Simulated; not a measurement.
## zincblende AlN (F-43m) under hydrostatic pressure

Cell and atoms are relaxed with PBEsol to each stress (compression positive); bands and masses by r2SCAN with spin-orbit coupling, rigid bands (plane waves, PAW).

Space group F-43m (No. 216); a = 4.378 Å, b = 4.378 Å, c = 4.378 Å, α = 90.00°, β = 90.00°, γ = 90.00°

| atom | site | symmetry | x | y | z |
|---|---|---|---|---|---|
| Al | 4a | -43m | 0.0000 | 0.0000 | 0.0000 |
| N | 4d | -43m | 0.7500 | 0.7500 | 0.7500 |
(The calculation used a cell of 2 atoms; values per cell refer to that cell.)

```tsv
stress (GPa)	ln(V/V₀) (%)	gap (eV)	mean mₑ*
-13.50	7.85	3.861	0.39
-9.00	4.94	3.888	0.39
-4.50	2.34	3.911	0.38
0	0	3.931	0.38
4.50	-2.16	3.948	0.38
9.00	-4.15	3.964	0.38
18.00	-7.74	3.991	0.37
```

 Masses are conductivity masses at 300 K in electron masses, harmonic means over x, y and z.

### Question
Estimate the bulk modulus from the two loads next to zero.

### Answer
B ≈ −Δp/Δln V = 9.00 GPa/4.50 % = 200 GPa (PBEsol), a mean over this interval.

### Question
How fast does the gap move on either side of zero load?

### Answer
Under tension, (3.888 − 3.931) eV over -9.00 GPa = 5 meV/GPa, or about -0.9 eV per unit ln V; under compression, (3.991 − 3.931) eV over 18.00 GPa = 3 meV/GPa, or about -0.8 eV per unit ln V. The two slopes part by about 2 meV/GPa. The gap's rise per GPa shrinks steadily from row to row, from tension to compression, so the difference is a smooth curvature and not scatter.

Masses are those of dilute carriers in rigid bands with one relaxation time, without polarons. Third decimals of gaps are kept for the arithmetic. Every relaxation keeps the zincblende phase (space group F-43m under this load), so a transition, a distortion that breaks the symmetry or fracture can't show.

AlN (F-43m) is not the form stable at room temperature and pressure; it is a metastable, high-pressure, high- or low-temperature or hypothetical form.
